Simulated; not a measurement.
## Pressure series in YOF

Take YOF (space group R-3m, No. 166; a = 3.820 Å, c = 19.110 Å (hexagonal axes)) as the base.

Cell and atoms are relaxed at each pressure.

The values are results of PBE (PAW; 420 eV plane waves; spin-orbit coupling left out), not measurements.

Candidates:
(a) pressure 22.5 GPa
(b) pressure 30 GPa
(c) pressure 15 GPa
(d) pressure 0.9 GPa
(e) pressure 9 GPa

For the base:

The band gap comes out as 4.99 eV.

**Question.** Order them by band gap, highest first.

**Answer.** (b) pressure 30 GPa (5.25 eV), (a) pressure 22.5 GPa (5.20 eV), (c) pressure 15 GPa (5.14 eV), (e) pressure 9 GPa (5.09 eV), (d) pressure 0.9 GPa (5.00 eV)

Load acts through the strain it causes; cell and atoms are relaxed under it. No phonon test of stability was made. No other phases were tried under pressure.
